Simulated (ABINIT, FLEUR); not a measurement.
An ABINIT input for a self-consistent single point of GaAgSe₂ (I-42d, 8 atoms in the cell) (DFT, PBE, plane waves, PAW (JTH v2.0 PBE PAW)):

```
# GaAgSe2, JTH v2.0 PBE PAW
pp_dirpath "./"
pseudos "Ga.GGA_PBE-JTH.xml, Ag.GGA_PBE-JTH.xml, Se.GGA_PBE-JTH.xml"
acell 6.9783950790 6.9783950790 6.9783950790 Angstrom
rprim
        -0.4288020334    0.4288020334    0.7951462961
         0.4288020334   -0.4288020334    0.7951462961
         0.4288020334    0.4288020334   -0.7951462961
natom 8
ntypat 3
znucl 31 47 34
typat 1 1 2 2 3 3 3 3
xred
         0.2500000000    0.7500000000    0.5000000000
         0.5000000000    0.5000000000    0.0000000000
         0.0000000000    0.0000000000    0.0000000000
         0.7500000000    0.2500000000    0.5000000000
         0.5933600000    0.6250000000    0.4683600000
         0.3750000000    0.8433600000    0.9683600000
         0.1566400000    0.1250000000    0.5316400000
         0.8750000000    0.4066400000    0.0316400000
ecut 40 Ry
pawecutdg 80 Ry
pawxcdev 0
occopt 3
tsmear 0.00183747
nband 46
kptopt 1
ngkpt 3 3 3
nshiftk 1
shiftk 0 0 0
nstep 100
tolvrs 1.0e-11
prtwf 0
prtden 0
prtvol 1
enunit 1
```

### Question
Give the FLEUR input for the same structure, mesh, smearing and functional.

### Answer
One input that does it (others would too):

Input of the input generator:

```
GaAgSe2 crystal
&input film=f /
-0.4288020334 0.4288020334 0.7951462961
0.4288020334 -0.4288020334 0.7951462961
0.4288020334 0.4288020334 -0.7951462961
13.1872554888
1.0 1.0 1.0

8
31 0.2500000000 0.7500000000 0.5000000000
31 0.5000000000 0.5000000000 -0.0000000000
47 0.0000000000 0.0000000000 -0.0000000000
47 0.7500000000 0.2500000000 0.5000000000
34 0.5933600000 0.6250000000 0.4683600000
34 0.3750000000 0.8433600000 0.9683600000
34 0.1566400000 0.1250000000 0.5316400000
34 0.8750000000 0.4066400000 0.0316400000

&comp jspins=1 /
&kpt div1=3 div2=3 div3=3 /
&end /
```

```xml
<?xml version="1.0" encoding="UTF-8" standalone="no"?>
<fleurInput fleurInputVersion="0.39">
   <comment>
      GaAgSe2 crystal                                                                                     
   </comment>
   <calculationSetup>
      <cutoffs Kmax="4.0" Gmax="16.0" GmaxXC="16.0" numbands="0"/>
      <scfLoop itmax="60" minDistance="0.00001" maxIterBroyd="15" imix="Anderson" alpha="0.05" precondParam="0.0" spinf="2.0"/>
      <coreElectrons ctail="T" frcor="F" kcrel="0" coretail_lmax="0"/>
      <xcFunctional name="pbe" relativisticCorrections="F"/>
      <magnetism jspins="1"/>
      <soc l_soc="F" theta="0.0" phi="0.0" spav="F"/>
      <expertModes spex="0" secvar="F"/>
      <geometryOptimization l_f="T" forcealpha="1.0" forcemix="BFGS" epsdisp="0.00001" epsforce="0.00001"/>
      <ldaU l_linMix="F" mixParam="0.05" spinf="1.0"/>
   </calculationSetup>
   <cell>
      <bzIntegration valenceElectrons="124.0" mode="hist" fermiSmearingEnergy="0.00183747">
         <kPointListSelection listName="default-1"/>
         <!-- k-points included here -->
         <xi:include xmlns:xi="http://www.w3.org/2001/XInclude" href="kpts.xml"> </xi:include>
      </bzIntegration>
      <!-- symmetry operations included here -->
      <xi:include xmlns:xi="http://www.w3.org/2001/XInclude" href="sym.xml"> </xi:include>
      <bulkLattice scale="1.0">
         <bravaisMatrix>
            <row-1>   -5.6547219685627512     5.6547219685627512    10.4857973576437153</row-1>
            <row-2>    5.6547219685627512    -5.6547219685627512    10.4857973576437153</row-2>
            <row-3>    5.6547219685627512     5.6547219685627512   -10.4857973576437153</row-3>
         </bravaisMatrix>
      </bulkLattice>
   </cell>
   <atomSpecies>
      <species name="Gallium (Ga)" element="Ga" atomicNumber="31">
         <mtSphere radius="2.14" gridPoints="737" logIncrement="0.017"/>
         <atomicCutoffs lmax="8" lnonsphr="6"/>
         <electronConfig flipSpins="F">
            <coreConfig>(1s1/2) (2s1/2) (2p1/2) (2p3/2) (3s1/2) (3p1/2) (3p3/2)</coreConfig>
            <valenceConfig>(4s1/2) (3d3/2) (3d5/2) (4p1/2) (4p3/2)</valenceConfig>
            <stateOccupation state="(4p1/2)" spinUp="0.1666666666667" spinDown="0.1666666666667"/>
            <stateOccupation state="(4p3/2)" spinUp="0.3333333333333" spinDown="0.3333333333333"/>
         </electronConfig>
         <energyParameters s="4" p="4" d="3" f="4"/>
      </species>
      <species name="Silver (Ag)" element="Ag" atomicNumber="47">
         <mtSphere radius="2.53" gridPoints="873" logIncrement="0.015"/>
         <atomicCutoffs lmax="10" lnonsphr="8"/>
         <electronConfig flipSpins="F">
            <coreConfig>(1s1/2) (2s1/2) (2p1/2) (2p3/2) (3s1/2) (3p1/2) (3p3/2) (4s1/2) (3d3/2) (3d5/2)</coreConfig>
            <valenceConfig>(4p1/2) (4p3/2) (5s1/2) (4d3/2) (4d5/2)</valenceConfig>
            <stateOccupation state="(5s1/2)" spinUp="0.5" spinDown="0.5"/>
         </electronConfig>
         <energyParameters s="5" p="5" d="4" f="4"/>
         <lo type="SCLO" l="1" n="4" eDeriv="0"/>
      </species>
      <species name="Selenium (Se)" element="Se" atomicNumber="34">
         <mtSphere radius="2.14" gridPoints="737" logIncrement="0.017"/>
         <atomicCutoffs lmax="8" lnonsphr="6"/>
         <electronConfig flipSpins="F">
            <coreConfig>(1s1/2) (2s1/2) (2p1/2) (2p3/2) (3s1/2) (3p1/2) (3p3/2)</coreConfig>
            <valenceConfig>(4s1/2) (3d3/2) (3d5/2) (4p1/2) (4p3/2)</valenceConfig>
            <stateOccupation state="(4p1/2)" spinUp="0.6666666666667" spinDown="0.6666666666667"/>
            <stateOccupation state="(4p3/2)" spinUp="1.3333333333333" spinDown="1.3333333333333"/>
         </electronConfig>
         <energyParameters s="4" p="4" d="3" f="4"/>
      </species>
   </atomSpecies>
   <atomGroups>
      <atomGroup species="Gallium (Ga)">
         <relPos label="                   1">1.000/4.000 -1.000/4.000 1.000/2.000</relPos>
         <relPos label="                   2">1.000/2.000 1.000/2.000 .0000000000</relPos>
         <force calculate="T" relaxXYZ="TTT"/>
      </atomGroup>
      <atomGroup species="Silver (Ag)">
         <relPos label="                   3">.0000000000 .0000000000 .0000000000</relPos>
         <relPos label="                   4">-1.000/4.000 1.000/4.000 1.000/2.000</relPos>
         <force calculate="T" relaxXYZ="TTT"/>
      </atomGroup>
      <atomGroup species="Selenium (Se)">
         <relPos label="                   5">-.4066400000 -3.000/8.000 .4683600000</relPos>
         <relPos label="                   6">3.000/8.000 -.1566400000 -.0316400000</relPos>
         <relPos label="                   7">.1566400000 1.000/8.000 -.4683600000</relPos>
         <relPos label="                   8">-1.000/8.000 .4066400000 .0316400000</relPos>
         <force calculate="T" relaxXYZ="TTT"/>
      </atomGroup>
   </atomGroups>
   <output dos="F" band="F" slice="F">
      <checks vchk="F" cdinf="F"/>
      <bandDOS minEnergy="-.5*Htr" maxEnergy="0.5*Htr" sigma="0.015" storeEVData="T"/>
      <vacuumDOS vacdos="F" integ="F" star="F" nstars="0" locx1="0.0" locy1="0.0" locx2="0.0" locy2="0.0" nstm="0" tworkf="0.0"/>
      <unfoldingBand unfoldBand="F" supercellX="1" supercellY="1" supercellZ="1"/>
      <plotting iplot="0" polar="F">
         <plot TwoD="T" vec1="  1.0  0.0  0.0" vec2="  0.0  1.0  0.0" vec3="  0.0  0.0  1.0" zero="  0.0  0.0  0.0" file="plot"/>
      </plotting>
      <chargeDensitySlicing numkpt="0" minEigenval="0.0" maxEigenval="0.0" nnne="0" pallst="F"/>
      <specialOutput eonly="F"/>
      <magneticCircularDichroism mcd="F" energyLo="-10.0" energyUp="0.0"/>
   </output>
  <!-- We include the file relax.xml here to enable relaxations (see documentation) -->
  <xi:include xmlns:xi="http://www.w3.org/2001/XInclude" href="relax.xml"> <xi:fallback/> </xi:include>
</fleurInput>
```

Basis settings and potentials, where a program has them, do not carry over. This input uses DFT, PBE, all-electron FLAPW (FLEUR), scalar-relativistic valence.

The starting cell comes from a database of computed structures (which also holds hypothetical and non-ambient phases and stackings), without a prior relaxation at this level.
